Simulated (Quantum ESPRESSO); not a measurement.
Quantum ESPRESSO run on CdS (P6_3mc, 12 atoms in the cell): self-consistent single point.

Method: PBE, GBRV 1.5 ultrasoft (PBE) pseudopotentials (plane waves; Quantum ESPRESSO 7.5).

```
CELL_PARAMETERS angstrom
      4.12599     0.00000     0.00000
     -2.06299     3.57321     0.00000
      0.00000     0.00000    20.24604
ATOMIC_POSITIONS crystal
  Cd 0.00000 0.00000 0.00000
  Cd 0.00000 0.00000 0.50000
  Cd 0.66667 0.33333 0.83325
  Cd 0.33333 0.66667 0.33325
  Cd 0.66667 0.33333 0.16650
  Cd 0.33333 0.66667 0.66650
  S  0.00000 0.00000 0.87460
  S  0.00000 0.00000 0.37460
  S  0.66667 0.33333 0.70785
  S  0.33333 0.66667 0.20785
  S  0.66667 0.33333 0.04150
  S  0.33333 0.66667 0.54150
```

Reference input (self-consistent single point, DFT, PBE, plane waves, GBRV 1.5 ultrasoft (PBE) pseudopotentials): ecutwfc = 40 Ry; ecutrho = 200 Ry; occupations = smearing; smearing = methfessel-paxton; degauss = 0.019992 Ry; potentials = {Cd: cd_pbe_v1.uspp.F.UPF, S: s_pbe_v1.4.uspp.F.UPF}; K_POINTS = automatic 4 4 1 0 0 0; conv_thr = 1e-10 Ry. This run's input differs from it in these lines:

```diff
@@ -38,3 +38,3 @@
 K_POINTS automatic
-4 4 1  0 0 0
+5 5 1  0 0 0
 CELL_PARAMETERS angstrom
```

The program printed (abridged):

```
     Self-consistent Calculation

     iteration #  1     ecut=    40.00 Ry     beta= 0.70

     Threshold (ethr) on eigenvalues was too large:
     Diagonalizing with lowered threshold

     negative rho (up, down):  1.279E-01 0.000E+00

     total energy              =    -833.18844899 Ry
     estimated scf accuracy    <       0.66645956 Ry

     iteration #  2     ecut=    40.00 Ry     beta= 0.70

     negative rho (up, down):  1.315E-01 0.000E+00

     WARNING: integrated charge=   108.00031765, expected=   108.00000000

     total energy              =    -833.41738660 Ry
     estimated scf accuracy    <       0.36788184 Ry

     iteration #  3     ecut=    40.00 Ry     beta= 0.70

     negative rho (up, down):  1.326E-01 0.000E+00

     total energy              =    -833.48544777 Ry
     estimated scf accuracy    <       0.00368795 Ry

   [... 7 blocks of this kind left out ...]

     iteration # 11     ecut=    40.00 Ry     beta= 0.70

     negative rho (up, down):  1.328E-01 0.000E+00

     total energy              =    -833.48798586 Ry
     estimated scf accuracy    <          5.0E-10 Ry

     iteration # 12     ecut=    40.00 Ry     beta= 0.70

     negative rho (up, down):  1.328E-01 0.000E+00
     End of self-consistent calculation

     the Fermi energy is     6.2083 ev

!    total energy              =    -833.48798586 Ry
     estimated scf accuracy    <          2.8E-11 Ry
     smearing contrib. (-TS)   =       0.00007825 Ry
     internal energy E=F+TS    =    -833.48806412 Ry

     convergence has been achieved in  12 iterations

     negative rho (up, down):  1.328E-01 0.000E+00

     Forces acting on atoms (cartesian axes, Ry/au):

     atom    1 type  1   force =     0.00000000    0.00000000   -0.00206946
     atom    2 type  1   force =    -0.00000000   -0.00000000   -0.00206946
     atom    3 type  1   force =     0.00000000    0.00000000   -0.00181792
     atom    4 type  1   force =     0.00000000    0.00000000   -0.00181792
     atom    5 type  1   force =     0.00000000   -0.00000000   -0.00038962
   [... lines left out ...]
     Total force =     0.005771     Total SCF correction =     0.000012
   [... lines left out ...]

     negative rho (up, down):  1.328E-01 0.000E+00
          total   stress  (Ry/bohr**3)                   (kbar)     P=       28.08
   0.00020088  -0.00000000   0.00000000           29.55       -0.00        0.00
  -0.00000000   0.00020088   0.00000000           -0.00       29.55        0.00
   0.00000000   0.00000000   0.00017093            0.00        0.00       25.14

   JOB DONE.
```

The run converged in 12 iterations. Against the reference run the free energy falls by 6.3 meV/atom, the pressure moves little (2.87 to 2.81 GPa), the largest force goes from 0.070 to 0.061 eV/Å and the gap on the mesh moves little (1.123 to 1.128 eV). The full log also holds: “WARNING: integrated charge=   108.00031765, expected=   108.00000000”.

The starting cell was generated: these elements placed on a structure prototype, without a prior relaxation; it need not be a known phase or ordering of this composition. Its lattice was rescaled by a random factor within 2.5 % of one.

Cost on one core of a shared machine: roughly 2 min.
